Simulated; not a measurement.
We consider antifluorite Li2Te, described by PBE-D4 (plane waves, PAW).

Settings: plane-wave cutoff 520 eV, 10×10×10 k mesh, Fermi–Dirac smearing 0.01 eV, scalar-relativistic PAW data made under PBE.

Computed at the level's own relaxed cell.

Task: Predict the pressure derivative B′ of the bulk modulus, band gap, bulk modulus B0, lattice constant a and smallest direct gap on the k points sampled.

Result: 
- pressure derivative B′ of the bulk modulus: 3.9
- band gap: 2.45 eV
- bulk modulus B0: 28.4 GPa
- lattice constant a: 6.425 Å
- smallest direct gap on the k points sampled: 3.31 eV

Measured, for comparison: lattice constant a 6.517 Å (temperature not stated, no zero-point or thermal correction; as tabulated in Syrotyuk et al. (2015), arXiv:1510.06546). Computed (rounded) less measured: lattice constant a -1.4 %. A static lattice is as a rule a little smaller and stiffer than an uncorrected measurement, which narrows the difference in the lattice constant a and would widen misses of the other sign.

Spin–orbit coupling is not included; with these elements it can move the gap by several tenths of an eV or more.

The computed numbers hold no vibrational or temperature effects.

It cost roughly 30 core-seconds of CPU time.
